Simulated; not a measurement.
# (B,Al)N: Al₃B₅N₈

A 16-atom cell of (B,Al)N started in the wurtzite structure, site fractions B 0.625, Al 0.375, short-range order -0.07 in the first shell of the mixed sites (0 is random, a negative value favours unlike neighbours), space group P1 at the end.

The mixing enthalpy is taken against the end members in the wurtzite type (which need not be the stable form of BN), relaxed in the same cell and mesh.

These are PBE (plane waves to 420 eV, PAW) values and carry that method's errors. No spin–orbit coupling; PBE gaps are too small against experiment. Its k-point mesh 3×4×4, Fermi–Dirac width 0.01 eV.

```
Item                                                                                                   Result
----------------------------------------------------------  -------------------------------------------------
volume per atom                                                                                       7.53 Å³
B–N bonds                                                        1.615 Å on average, from 1.550 to 1.710 (20)
Al–N bonds                                                       1.866 Å on average, from 1.848 to 1.888 (12)
mixing enthalpy per site of the mixed sublattice                                                      428 meV
departure of the mean lattice parameter from Vegard's line  under 0.15 %, inside the noise of the relaxations
PBE gap over the mesh and listed points off it                                                        5.04 eV
```

```yaml
crystal:
  lattice:
    - [5.70380, 0.00102, -0.00146]
    - [0.00074, 4.75700, -0.00803]
    - [-0.00115, -0.00748, 4.44128]
  atoms:
    - { symbol: B, position: [0.00879, 0.33476, 0.98768] }
    - { symbol: Al, position: [0.48777, 0.31954, 0.98750] }
    - { symbol: B, position: [0.23229, 0.83489, 0.99806] }
    - { symbol: Al, position: [0.77147, 0.83929, 0.99361] }
    - { symbol: B, position: [0.22941, 0.15047, 0.50135] }
    - { symbol: B, position: [0.76952, 0.16792, 0.50998] }
    - { symbol: Al, position: [0.49159, 0.67520, 0.49008] }
    - { symbol: B, position: [0.00940, 0.66633, 0.50038] }
    - { symbol: N, position: [0.00330, 0.34176, 0.36358] }
    - { symbol: N, position: [0.49749, 0.28549, 0.40837] }
    - { symbol: N, position: [0.21514, 0.84695, 0.36093] }
    - { symbol: N, position: [0.78202, 0.84434, 0.41630] }
    - { symbol: N, position: [0.21443, 0.14231, 0.86017] }
    - { symbol: N, position: [0.78089, 0.20546, 0.85675] }
    - { symbol: N, position: [0.47322, 0.70231, 0.91261] }
    - { symbol: N, position: [0.03329, 0.64297, 0.86064] }
```
